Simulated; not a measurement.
## Variants of one calculation on LiBeSb (P6_3mc, 6 atoms in the cell)

```
LiBeSb
1.0
    4.15400     0.00000     0.00000
   -2.07700     3.59747     0.00000
    0.00000     0.00000     6.73900
Be Li Sb
2 2 2
Direct
  0.33333   0.66667   0.00000
  0.66667   0.33333   0.50000
  0.00000   0.00000   0.15900
  0.00000   0.00000   0.65900
  0.33333   0.66667   0.39100
  0.66667   0.33333   0.89100
```

Base run A: the program with r2SCAN, default PAW files made with PBE, self-consistent single point.

Its settings: basis.ecutwfc = 500 eV; kpoints.mp_grid.grid = 9 9 5; hamiltonian.xc = r2scan; hamiltonian.pseudopotentials = {kind: paw} (the program's default PAW files); scf.occupations.method = fermi_dirac; scf.occupations.width = 0.1 eV.

The starting cell comes from a database of published, mostly measured structures (it also holds non-ambient and calculated ones), without a prior relaxation at this level. Spin-orbit coupling is off. The program's pressure includes its estimate of the finite-basis (Pulay) stress.

ΔF is the free energy per atom less that of run A. A dash stands where there is no value to compare (another energy zero or no entropy term, no result, no spin, no clean gap, or a mesh too coarse for one). Absolute energies have different zeros for different potentials, functionals, Hubbard and dispersion terms and are not compared across them.

Run A gave: pressure (GPa) 0.53; largest force (eV/Å) 0.213; gap on the mesh (eV) 0.921; k-points 36.

Runs:
- B: magnetization.noncollinear: default → true; magnetization.spin_orbit: default → true [r2SCAN with spin-orbit coupling]
- C: crystal.symmetry.detect: default → false
- D: scf.convergence.dr2_threshold: default (1e-07 eV) → 0.01 eV
- E: kpoints.mp_grid.grid: 9 9 5 → 6 6 4
- F: scf.self_checks: default → high
- G: scf.mixing.algorithm: default (the program chose MSR1) → msr1
- H: scf.mixing.preconditioner: default (the program chose Resta) → kerker; scf.mixing.q_tf: default → 1.5

Problem. What does run E change against A?

Solution. The free energy rises by 1.9 meV/atom, the pressure moves little (0.53 to 0.54 GPa), the largest force moves little (0.213 to 0.210 eV/Å) and the gap on the mesh goes from 0.921 to 0.897 eV.

```json
[
 {"run": "A", "ΔF (meV/atom)": "0.00", "pressure (GPa)": "0.53", "largest force (eV/Å)": "0.213", "gap on the mesh (eV)": "0.921", "k-points": "36"},
 {"run": "B", "ΔF (meV/atom)": "–", "pressure (GPa)": "0.51", "largest force (eV/Å)": "0.211", "gap on the mesh (eV)": "–", "k-points": "36"},
 {"run": "C", "ΔF (meV/atom)": "0.00", "pressure (GPa)": "0.53", "largest force (eV/Å)": "0.213", "gap on the mesh (eV)": "0.921", "k-points": "203"},
 {"run": "D", "ΔF (meV/atom)": "0.00", "pressure (GPa)": "0.53", "largest force (eV/Å)": "0.213", "gap on the mesh (eV)": "0.921", "k-points": "36"},
 {"run": "E", "ΔF (meV/atom)": "1.92", "pressure (GPa)": "0.54", "largest force (eV/Å)": "0.210", "gap on the mesh (eV)": "0.897", "k-points": "21"},
 {"run": "F", "ΔF (meV/atom)": "0.00", "pressure (GPa)": "0.53", "largest force (eV/Å)": "0.213", "gap on the mesh (eV)": "0.921", "k-points": "36"},
 {"run": "G", "ΔF (meV/atom)": "0.00", "pressure (GPa)": "0.53", "largest force (eV/Å)": "0.213", "gap on the mesh (eV)": "0.921", "k-points": "36"},
 {"run": "H", "ΔF (meV/atom)": "0.00", "pressure (GPa)": "0.53", "largest force (eV/Å)": "0.213", "gap on the mesh (eV)": "0.921", "k-points": "36"}
]
```

Keys are those of the program.
